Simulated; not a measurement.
## Band gap of AlZnInO4 (model structure, started from the InGaZnO4 type, R3m, No. 160, 7 atoms in the cell) at several levels of theory

No measured value is used here.

| level (code) | value (eV) | cell (Å³/atom) |
|---|---|---|
| LDA | … | 10.86 |
| PBE+SOC | 1.88 | 11.20 |
| PBEsol+SOC | 1.78 | 11.20 |
| r²SCAN+SOC | 2.37 | 11.20 |
| dielectric-dependent PBEsol hybrid | 4.16 | 11.20 |
| HSE06+SOC | 3.61 | 11.20 |
| PBE0 | 4.33 | 11.20 |
| r²SCAN0 | … | 11.20 |

Task: Some entries are withheld; supply them.

Result: 
- LDA, value (eV): 1.95
- r²SCAN0, value (eV): 4.70

Computed values are for a static lattice. Levels without +SOC have no spin–orbit coupling; where heavier elements are present it shifts gaps, mostly down, and can invert bands.  The dielectric-dependent PBEsol hybrid took an exact-exchange fraction of 0.242 (1/ε∞ as computed). Values are at the PBEsol cell; LDA at the level's own equilibrium cell. Cutoffs and k meshes differ between the levels. The program's density-functional and Hartree–Fock values are scalar-relativistic unless marked +SOC, with PAW data made under PBE.

A model structure was made by putting elements into a prototype or built by hand; it is no filed structure, need not be a known phase, and can be a saddle point held by its symmetry.
